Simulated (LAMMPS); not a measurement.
Consider a symmetric tilt boundary about [001] in Al (fcc), boundary plane (320) of one grain on (3-20) of the other (0 K).

Computed with classical force field (static), pair style eam/alloy, file Al_zhou.eam.alloy (LAMMPS).

| Item | Result |
|---|---|
| boundary energy (lowest found) | 0.347 J/m² |
| excess volume | 0.32 Å |
| Σ | 13 |
| rotation about the axis | 67.38 ° |
| disorientation (full cubic symmetry) | 22.62 ° |
| largest excess energy of an atom | 0.15 eV |
| lattice constant at 0 K | 4.082 Å |
| cost | around 60 core-seconds (rough) |

Potential: file Al_zhou.eam.alloy of the LAMMPS distribution; its header cites Zhou et al, Acta Mater, 49, 4005 (2001).
